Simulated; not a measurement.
Consider the following.

```
CSi
1.0
   -0.00207     2.17580     2.17968
    2.17580    -0.00207     2.17968
    2.17373     2.17373     0.00000
Si C
1 1
Direct
  0.25009   0.25009   0.24991
  0.99991   0.99991   0.00009
```

These are r2SCAN with spin-orbit coupling, rigid bands (plane waves, PAW) values and carry that method's errors. Condition of this run: uniaxial stress along [110] of 1 GPa (compression positive) (the target of the relaxation). How the cell was made: cell and atoms relaxed with r2SCAN, then loaded as said.

Question: What conductivity effective mass do dilute holes have at 300 K?

Answer: 0.67 (x), 0.67 (y), 0.69 (z) mₑ, from the diagonal elements of the conductivity along the cubic axes. x and y aren't principal axes under this stress: the holes are lighter along [110] than along [1-10].

Question: What conductivity effective mass do dilute electrons have at 300 K?

Answer: 0.31 (x), 0.31 (y), 0.27 (z) mₑ.

Question: And the band gap?

Answer: 1.69 eV at this level; semilocal functionals usually fall short of the measured gap.

Rigid bands, one relaxation time for all states, no polarons.
